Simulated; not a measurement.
Take Ag in the fcc (Cu type) structure (space group Fm-3m, No. 225; a = 4.1489 Å; relaxed with 0.1 eV smearing) as the base. Axes: x, y, z lie along the cube axes.

One thing is altered: tensor shear ε_yz = −2.82 % (engineering shear γ = -0.0564); the atoms relax in the strained cell.

Levels (PAW, earlier PAW set): PBE (420 eV, spin-orbit coupling left out); r2SCAN (500 eV, no spin-orbit coupling).

The geometry is relaxed with PBE.

| Property | Value |
|---|---|
| PBE pressure | 0.3 GPa |

### Question
How does going to r2SCAN change the pressure?

### Answer
The pressure drops by 3.0 GPa, from 0.3 GPa to -2.7 GPa.

Single points use the geometry relaxed with PBE. Their cutoffs differ, which shifts pressures a little. Whether these cells are dynamically stable was not tested.
